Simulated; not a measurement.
**F interstitial in TiAl (P4/mmm)**

Level of theory: PBE, PAW (plane waves to 420 eV). Cell and caveats: 36-site cell; 4×4×5 shifted k-points; start: void with 4Al2Ti nearest; no Hubbard U; energies good to tenths of an eV; F moved off the centre of the void, and the relaxed cell has the lower symmetry Pmm2; relaxed from one start, so a lower configuration may exist.

Neighbours after relaxation, in Å: of the F atom: Al 1.84, Al 1.84, Ti 2.30, Ti 2.30, Al 2.79, Al 2.79.

The name describes the start; the neighbours show where the added atom ended.

```tsv
charge	moment (μB)	largest move off a lattice site (Å)
0	not spin-polarised	0.34
```
